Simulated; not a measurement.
Starting geometry of a relaxation of a model of amorphous Ti₂₀O₄₃W, as a machine-learned potential (CHGNet) left it. It is a model cell: composition and starting density were chosen by hand, and all elements were melted together.

```yaml
crystal:
  lattice:
    - [9.25377, 0.00000, 0.00000]
    - [0.00000, 9.25377, 0.00000]
    - [0.00000, 0.00000, 9.25377]
  atoms:
    - { symbol: Ti, position: [0.48827, 0.71988, 0.21132] }
    - { symbol: Ti, position: [0.25480, 0.48419, 0.43412] }
    - { symbol: Ti, position: [0.95659, 0.49187, 0.64632] }
    - { symbol: Ti, position: [0.73724, 0.26923, 0.55540] }
    - { symbol: Ti, position: [0.98736, 0.00165, 0.05628] }
    - { symbol: Ti, position: [0.06519, 0.17101, 0.74269] }
    - { symbol: Ti, position: [0.06611, 0.81567, 0.60040] }
    - { symbol: Ti, position: [0.69684, 0.91977, 0.96210] }
    - { symbol: Ti, position: [0.39709, 0.83825, 0.53412] }
    - { symbol: Ti, position: [0.12707, 0.28674, 0.22704] }
    - { symbol: Ti, position: [0.38405, 0.08937, 0.12257] }
    - { symbol: Ti, position: [0.72814, 0.24402, 0.19150] }
    - { symbol: Ti, position: [0.65498, 0.43733, 0.85890] }
    - { symbol: Ti, position: [0.23330, 0.74220, 0.89616] }
    - { symbol: Ti, position: [0.58086, 0.55666, 0.50008] }
    - { symbol: Ti, position: [0.90829, 0.62543, 0.93346] }
    - { symbol: Ti, position: [0.16955, 0.88523, 0.29174] }
    - { symbol: Ti, position: [0.68663, 0.90487, 0.56593] }
    - { symbol: Ti, position: [0.44626, 0.14552, 0.77276] }
    - { symbol: Ti, position: [0.33767, 0.48097, 0.05093] }
    - { symbol: O, position: [0.70944, 0.62459, 0.90436] }
    - { symbol: O, position: [0.67876, 0.65332, 0.33537] }
    - { symbol: O, position: [0.47565, 0.51647, 0.18511] }
    - { symbol: O, position: [0.54889, 0.71398, 0.61724] }
    - { symbol: O, position: [0.09349, 0.71150, 0.40430] }
    - { symbol: O, position: [0.96421, 0.87131, 0.23796] }
    - { symbol: O, position: [0.90126, 0.44362, 0.84114] }
    - { symbol: O, position: [0.54507, 0.89402, 0.41334] }
    - { symbol: O, position: [0.37624, 0.67247, 0.39765] }
    - { symbol: O, position: [0.45200, 0.00264, 0.64783] }
    - { symbol: O, position: [0.78042, 0.06530, 0.07491] }
    - { symbol: O, position: [0.19217, 0.48591, 0.22797] }
    - { symbol: O, position: [0.47825, 0.04531, 0.94826] }
    - { symbol: O, position: [0.85473, 0.80862, 0.50160] }
    - { symbol: O, position: [0.91068, 0.51751, 0.43696] }
    - { symbol: O, position: [0.88715, 0.84283, 0.96178] }
    - { symbol: O, position: [0.14719, 0.49417, 0.60309] }
    - { symbol: O, position: [0.71619, 0.48190, 0.63433] }
    - { symbol: O, position: [0.97303, 0.68681, 0.72855] }
    - { symbol: O, position: [0.02776, 0.98994, 0.67757] }
    - { symbol: O, position: [0.35173, 0.88952, 0.20296] }
    - { symbol: O, position: [0.53403, 0.15030, 0.21711] }
    - { symbol: O, position: [0.45822, 0.43206, 0.89154] }
    - { symbol: O, position: [0.90389, 0.60330, 0.14280] }
    - { symbol: O, position: [0.25000, 0.77074, 0.69092] }
    - { symbol: O, position: [0.01133, 0.15363, 0.92808] }
    - { symbol: O, position: [0.68792, 0.33923, 0.37792] }
    - { symbol: O, position: [0.13842, 0.57977, 0.94901] }
    - { symbol: O, position: [0.19440, 0.28623, 0.40623] }
    - { symbol: O, position: [0.61459, 0.25045, 0.72680] }
    - { symbol: O, position: [0.25809, 0.20720, 0.74776] }
    - { symbol: O, position: [0.43201, 0.42947, 0.51018] }
    - { symbol: O, position: [0.38450, 0.69199, 0.01223] }
    - { symbol: O, position: [0.69944, 0.35029, 0.03530] }
    - { symbol: O, position: [0.21721, 0.94017, 0.47116] }
    - { symbol: O, position: [0.15018, 0.07009, 0.19692] }
    - { symbol: O, position: [0.62306, 0.81358, 0.10896] }
    - { symbol: O, position: [0.69390, 0.92711, 0.76502] }
    - { symbol: O, position: [0.93601, 0.27938, 0.61964] }
    - { symbol: O, position: [0.92945, 0.26010, 0.22051] }
    - { symbol: O, position: [0.29084, 0.27250, 0.08260] }
    - { symbol: O, position: [0.74583, 0.08198, 0.50894] }
    - { symbol: O, position: [0.15269, 0.89705, 0.97823] }
    - { symbol: W, position: [0.88726, 0.68015, 0.32547] }
```

These are PBE, scalar-relativistic without spin-orbit coupling (plane waves to 420 eV, PAW) values and carry that method's errors. Sampling: the zone centre alone; Fermi-Dirac width 0.02 eV; no spin polarisation. The cell may change its shape at fixed volume.

Bonds are counted up to Ti-Ti 3.12 Å, Ti-O 2.52 Å, Ti-W 3.08 Å, O-O 1.58 Å, O-W 2.51 Å, W-W 3.04 Å. Two cations that share two anions don't count as bonded, nor two that share one unless they lie closer than Ti-Ti 3.04 Å, Ti-W 3.00 Å, W-W 2.95 Å.

### Question
What does the relaxation do?

### Answer
The energy falls by 14 meV/atom in 32 steps, and the largest force component goes from 0.97 to 0.024 eV/Å. The run converged. Stress components of up to 2.0 GPa stay. Mean coordination at one set of cut-offs (metal atoms count anions alone where O, N, F or Cl are present): Ti 5.35 to 5.30, O 2.63 to 2.60, W 6.00 to 6.00.

### Question
How do the atoms move (Å, apart from the cell's own change and a common shift)?

### Answer

| atom | dx | dy | dz |
|---|---|---|---|
| O63 | -0.14 | -0.45 | 0.41 |
| O48 | 0.37 | -0.29 | 0.01 |
| O24 | -0.28 | -0.14 | 0.26 |
| Ti16 | -0.33 | 0.18 | -0.08 |
| O46 | 0.23 | -0.21 | -0.21 |
| O62 | 0.02 | 0.19 | -0.31 |
| O40 | -0.05 | 0.14 | -0.33 |
| O49 | -0.09 | -0.16 | 0.26 |
| Ti2 | 0.07 | -0.28 | 0.13 |
| Ti18 | -0.02 | 0.27 | -0.13 |
| Ti6 | 0.12 | -0.01 | -0.27 |
| Ti8 | -0.15 | 0.24 | -0.01 |
| O36 | -0.14 | 0.14 | -0.18 |
| O25 | -0.15 | 0.21 | -0.07 |
| Ti15 | -0.16 | 0.08 | 0.19 |
| O58 | 0.02 | 0.24 | -0.09 |
| O44 | -0.05 | 0.25 | -0.02 |
| Ti17 | -0.03 | -0.01 | -0.25 |
| O32 | 0.05 | -0.19 | 0.14 |
| O45 | -0.12 | 0.18 | 0.11 |
| O51 | 0.16 | -0.14 | -0.13 |
| O27 | 0.00 | 0.18 | 0.15 |
| Ti5 | -0.13 | -0.15 | -0.12 |
| O30 | 0.12 | -0.08 | -0.19 |
| Ti19 | 0.07 | -0.13 | -0.17 |
| O55 | 0.11 | -0.17 | -0.09 |
| O28 | 0.06 | -0.20 | -0.05 |
| O26 | -0.16 | 0.14 | -0.02 |
| O35 | 0.04 | 0.20 | 0.02 |
| O21 | -0.19 | -0.05 | -0.03 |
| Ti14 | 0.02 | -0.15 | 0.12 |
| O61 | 0.14 | 0.01 | 0.13 |
| O34 | -0.15 | 0.10 | 0.00 |
| Ti7 | 0.01 | 0.15 | -0.10 |
| O52 | 0.04 | -0.13 | 0.12 |
| W64 | -0.12 | 0.13 | 0.04 |
| Ti10 | 0.03 | -0.12 | 0.13 |
| O47 | 0.09 | 0.10 | -0.08 |
| Ti9 | -0.04 | -0.15 | 0.00 |
| O29 | -0.03 | -0.11 | 0.10 |
| O42 | 0.07 | -0.09 | 0.10 |
| O59 | -0.03 | 0.12 | 0.07 |
| O22 | -0.03 | -0.04 | 0.13 |
| Ti12 | 0.06 | -0.05 | 0.11 |
| O53 | 0.10 | 0.07 | 0.00 |
| O23 | 0.03 | 0.11 | 0.04 |
| O37 | 0.01 | -0.03 | 0.11 |
| Ti11 | 0.06 | 0.03 | 0.10 |
| Ti3 | 0.01 | 0.08 | 0.09 |
| O31 | 0.04 | 0.06 | -0.09 |
| Ti4 | 0.07 | 0.07 | -0.04 |
| O57 | 0.10 | 0.03 | -0.01 |
| Ti13 | -0.04 | -0.09 | 0.00 |
| O56 | 0.10 | 0.01 | 0.02 |
| O54 | -0.04 | -0.07 | 0.05 |
| O60 | 0.08 | -0.04 | 0.00 |
| O41 | 0.08 | 0.01 | -0.04 |
| Ti20 | 0.04 | -0.04 | 0.04 |
| O50 | 0.05 | -0.03 | 0.00 |
| O39 | -0.03 | 0.03 | -0.04 |
| O43 | 0.02 | -0.01 | -0.04 |
| O33 | 0.03 | 0.03 | -0.01 |
| O38 | -0.02 | -0.01 | 0.02 |
| Ti1 | 0.02 | 0.02 | 0.00 |
